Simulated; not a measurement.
## SrO, response to strain

Consider SrO in the rock salt structure (space group Fm-3m, No. 225).

```
CELL_PARAMETERS angstrom
      0.00000     2.56121     2.56121
      2.56121     0.00000     2.56121
      2.56121     2.56121     0.00000
ATOMIC_POSITIONS crystal
  Sr 0.00000 0.00000 0.00000
  O  0.50000 0.50000 0.50000
```

Cartesian axes are those of the cell as printed.

Strains are applied to the cell and any free atomic positions relax; under biaxial strain the out-of-plane vector relaxes too.

All numbers come from PBEsol, PAW, 420 eV (spin-orbit coupling left out).

Notes on the quantities. energy relative to the base: free energy F; in-plane stress: mean in-plane stress (compression positive).

| variant | smallest direct gap | energy relative to the base | ratio −ε⊥/ε∥ | in-plane stress |
|---|---|---|---|---|
| base | 3.26 eV | 0 meV/atom | – | – |
| biaxial strain −2.50 %, plane normal [111], relaxed out of plane | ? | ? | 0.68 | ? |
| biaxial strain −0.83 %, plane normal [111], relaxed out of plane | 3.24 eV | +1.3 meV/atom | 0.68 | +1.6 GPa |
| biaxial strain −0.42 %, plane normal [111], relaxed out of plane | 3.25 eV | +0.3 meV/atom | – | +0.8 GPa |
| biaxial strain +0.42 %, plane normal [111], relaxed out of plane | 3.27 eV | +0.3 meV/atom | – | -0.8 GPa |
| biaxial strain +0.83 %, plane normal [111], relaxed out of plane | 3.27 eV | +1.3 meV/atom | 0.69 | -1.5 GPa |
| biaxial strain +1.25 %, plane normal [111], relaxed out of plane | 3.27 eV | +2.9 meV/atom | 0.69 | -2.2 GPa |
| biaxial strain +1.67 %, plane normal [111], relaxed out of plane | 3.27 eV | +5.2 meV/atom | 0.69 | -2.9 GPa |
| biaxial strain +2.08 %, plane normal [111], relaxed out of plane | 3.26 eV | +8.1 meV/atom | 0.69 | -3.6 GPa |
| biaxial strain +2.50 %, plane normal [111], relaxed out of plane | 3.26 eV | +12 meV/atom | 0.69 | -4.3 GPa |

**Question.** Complete the table.

**Answer.** 
- biaxial strain −2.50 %, plane normal [111], relaxed out of plane, smallest direct gap: 3.17 eV
- biaxial strain −2.50 %, plane normal [111], relaxed out of plane, energy relative to the base: +13 meV/atom
- biaxial strain −2.50 %, plane normal [111], relaxed out of plane, in-plane stress: +5.0 GPa

No phonon test of stability was made.
